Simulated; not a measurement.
Consider the following.

```
SrTiO3
1.0
    3.96599     0.00000     0.00000
    0.00000     3.96599     0.00000
    0.00000     0.00000     3.91846
Sr Ti O
1 1 3
Direct
  0.00000   0.00000   0.00000
  0.50000   0.50000   0.50000
  0.00000   0.50000   0.50000
  0.50000   0.50000   0.00000
  0.50000   0.00000   0.50000
```

No spin polarisation.

Level of theory: plane-wave PAW DFT at the PBE level (unnamed code 420 eV), scalar-relativistic without spin-orbit coupling. Settings: 8×8×8 k-points, 0.05 eV Fermi–Dirac smearing.

Q: Predict the smallest direct gap, band gap and pressure.

A: The smallest direct gap is 2.17 eV and the band gap is 1.80 eV. The pressure (mean of the normal stresses, compression positive) is -1.69 GPa.

The cells carry an imposed strain or load. Whether these cells are dynamically stable was not tested. The final runs are not spin-polarised. The cell was made from SrTiO$_{3}$ in the cubic perovskite structure (space group Pm-3m, No. 221) by this change: biaxial strain +0.75 %, plane normal [001], relaxed out of plane. Many cubic perovskites are stable only at high temperature; tilts and polar distortions were not tested.
